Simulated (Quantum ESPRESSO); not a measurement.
**Converging the k-point mesh: CdTe (R3m, 2 atoms in the cell)**

```
CdTe
1.0
    2.29790    -1.32669     3.75245
    0.00000     2.65339     3.75245
   -2.29790    -1.32669     3.75245
Cd Te
1 1
Cartesian
  0.00000   0.00000   0.05001
  0.00000   0.00000   2.81434
```

Method: PBE, SSSP 1.1.2 efficiency (PBE) pseudopotentials (plane waves; Quantum ESPRESSO).

Base settings: ecutwfc = 45 Ry; ecutrho = 360 Ry; occupations = smearing; smearing = fd; degauss = 0.0036749 Ry; potentials = {Cd: Cd.pbe-dn-rrkjus_psl.0.3.1.UPF, Te: Te_pbe_v1.uspp.F.UPF}; K_POINTS = automatic 3 3 3 0 0 0; conv_thr = 1e-09 Ry; mixing_beta = 0.3.

The second cell is the first with its lattice scaled by 0.98.

Only quantities that move along the ladder and can be compared are tabulated.

The count of work is k-points × plane waves × bands × iterations; it is no time. Core times come from one kind of shared machine, to one figure; runs under 30 s give none.

The starting cell has typed, rounded lattice constants, without a prior relaxation at this level. Its lattice was rescaled by up to half a per cent. One atom was moved a little off its site on purpose. Spin-orbit coupling is off.

Steps (K_POINTS): automatic 2 2 2 0 0 0; automatic 3 3 3 0 0 0; automatic 4 4 4 0 0 0; automatic 5 5 5 0 0 0; automatic 6 6 6 0 0 0; automatic 7 7 7 0 0 0; automatic 8 8 8 0 0 0; automatic 9 9 9 0 0 0; automatic 10 10 10 0 0 0; automatic 11 11 11 0 0 0; automatic 13 13 13 0 0 0; automatic 14 14 14 0 0 0; automatic 17 17 17 0 0 0; automatic 19 19 19 0 0 0.

Task: What is the coarsest K_POINTS that holds the energy of the compressed cell less the first within 0.5 meV/atom of the last step, with all finer ones?

Result: automatic 6 6 6 0 0 0, at 0.066 of the last step's count of work and about 0.1 of the last step's time; the step before is off by 1.0 meV/atom.

Task: What is the coarsest K_POINTS that holds the pressure within 0.1 GPa of the last step, with all finer ones?

Result: automatic 5 5 5 0 0 0, at 0.020 of the last step's count of work and about 0.09 of the last step's time; the step before is off by 0.22 GPa.

| K_POINTS | free energy less the last step's (meV/atom) | energy of the compressed cell less the first (meV/atom) | pressure (GPa) | gap on the mesh (eV) | count of work / last | core time / last (rough) |
|---|---|---|---|---|---|---|
| automatic 2 2 2 0 0 0 | 635.45 | 97.62 | 5.49 | 0.590 | 0.0036 | – |
| automatic 3 3 3 0 0 0 | 125.34 | 60.87 | 2.66 | 0.682 | 0.0060 | – |
| automatic 4 4 4 0 0 0 | 31.85 | 52.18 | 2.04 | 0.707 | 0.019 | – |
| automatic 5 5 5 0 0 0 | 9.47 | 49.85 | 1.87 | 0.716 | 0.020 | 0.09 |
| automatic 6 6 6 0 0 0 | 3.11 | 49.07 | 1.81 | 0.719 | 0.066 | 0.1 |
| automatic 7 7 7 0 0 0 | 1.18 | 48.87 | 1.80 | 0.720 | 0.069 | 0.2 |
| automatic 8 8 8 0 0 0 | 0.44 | 48.93 | 1.80 | 0.720 | 0.11 | 0.2 |
| automatic 9 9 9 0 0 0 | 0.22 | 48.83 | 1.80 | 0.721 | 0.13 | 0.2 |
| automatic 10 10 10 0 0 0 | 0.06 | 48.92 | 1.80 | 0.721 | 0.17 | 0.2 |
| automatic 11 11 11 0 0 0 | 0.06 | 48.81 | 1.81 | 0.721 | 0.30 | 0.5 |
| automatic 13 13 13 0 0 0 | -0.01 | 48.85 | 1.79 | 0.721 | 0.36 | 0.4 |
| automatic 14 14 14 0 0 0 | 0.00 | 48.84 | 1.81 | 0.721 | 0.43 | 0.6 |
| automatic 17 17 17 0 0 0 | -0.01 | 48.83 | 1.81 | 0.721 | 0.73 | 0.8 |
| automatic 19 19 19 0 0 0 | 0.00 | 48.84 | 1.82 | 0.721 | 1.0 | 1 |

The energy difference between the two cells stays within 1 meV/atom of the last step's from automatic 6 6 6 0 0 0 on, the total only from automatic 8 8 8 0 0 0 on: much of the error is common to both cells and cancels.
